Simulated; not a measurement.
TaSe2 (P6₃/mmc, No. 194): properties by level of theory

| level (code) | equilibrium lattice constant a (Å) | c axis length (Å) |
|---|---|---|
| LDA | 3.393 | 12.220 |
| PBE-D3(BJ) | (withheld) | (withheld) |
| PBE-D4 | (withheld) | 12.585 |

### Question
What belongs in the gaps?

### Answer

- PBE-D3(BJ), equilibrium lattice constant a (Å): 3.425
- PBE-D3(BJ), c axis length (Å): 12.366
- PBE-D4, equilibrium lattice constant a (Å): 3.435

The program's density-functional and Hartree–Fock values are scalar-relativistic unless marked +SOC, with PAW data made under PBE.

The computed numbers hold no vibrational or temperature effects.
